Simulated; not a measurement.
A working input for Ge₂Sb₂Te₅ (P1, 9 atoms in the cell) (DFT, revPBE, plane waves, PAW files made with PBE):

Input:
```yaml
# Ge2Sb2Te5
crystal:
  lattice:
    - [4.264830, 0.000000, 0.000000]
    - [-2.132415, 3.693451, 0.000000]
    - [0.000000, 0.000000, 17.999110]
  atoms:
    - { symbol: Ge, position_ang: [-0.005909, 0.152447, 5.964185] }
    - { symbol: Ge, position_ang: [-0.001921, 0.011232, 12.008412] }
    - { symbol: Sb, position_ang: [-0.072950, 2.370250, 2.101630] }
    - { symbol: Sb, position_ang: [2.128941, 1.193439, 15.945376] }
    - { symbol: Te, position_ang: [0.018929, -0.001075, 0.016307] }
    - { symbol: Te, position_ang: [0.006325, 2.405833, 14.240050] }
    - { symbol: Te, position_ang: [2.115951, 1.268771, 3.762768] }
    - { symbol: Te, position_ang: [-0.010764, 2.458841, 7.390453] }
    - { symbol: Te, position_ang: [2.218641, 1.220612, 10.567277] }
basis:
  ecutwfc: 420.0
kpoints:
  mp_grid:
    grid: [5, 5, 1]
hamiltonian:
  xc: revpbe
  pseudopotentials:
    paw: { folder: ./paw }
    kind: paw
scf:
  occupations:
    method: methfessel_paxton
    width: 0.136
output:
  forces: true
  eigenvalues: true
  stress: true
```

The run converged in 10 iterations: free energy E − TS (on the zero of these files) -56512.2434 eV; pressure 1.18 GPa; largest force (vector length) 0.741 eV/Å. Each of these slips is then made, one at a time:

(1)
```diff
+  max_iter: 2
```

(2)
```diff
-    method: methfessel_paxton
-    width: 0.136
+    method: fermi_dirac
+    width: 0.68
```

(3)
```diff
+  convergence:
+    dr2_threshold: 1.0e-02 eV
```

### Question
How does each altered input end?

### Answer

(1) An iteration limit that is too low. The run ended unconverged after 2 iterations.
```
did not converge after 2 iterations: dr2 = 5.06e0 (threshold 1.00e-7), under the density mixer `msr1`, which `scf.mixing.algorithm: auto` chose by the deck's other keys (type `scf.mixing.algorithm: msr1` to keep it); raise `scf.max_iter`, which need not help a stalled SCF, or adjust the mixing (`scf.mixing`) or, under a smearing, its width (`scf.oc [...]
```

(2) A smearing width that is far too large. The run converged in 8 iterations without an error; against the sound input the free energy falls by 306 meV/atom, the pressure goes from 1.18 to 2.86 GPa and the largest force goes from 0.741 to 1.003 eV/Å.

(3) A convergence threshold that is too loose. The run converged in 6 iterations, and against the sound input the free energy stays essentially unchanged (within 1 meV/atom), the pressure hardly changes (1.18 to 1.17 GPa) and the largest force hardly changes (0.741 to 0.742 eV/Å).

The starting cell comes from a database of computed structures (which also holds hypothetical and non-ambient phases and stackings), without a prior relaxation at this level. Its atoms were displaced at random from the sites of space group no. 164. The program's pressure includes its estimate of the finite-basis (Pulay) stress. A gap is left out here, as mesh or smearing make it unsure.

Left out of this page: 4 runs of the series outside the window shown, repeating another row's setting, or not comparable.
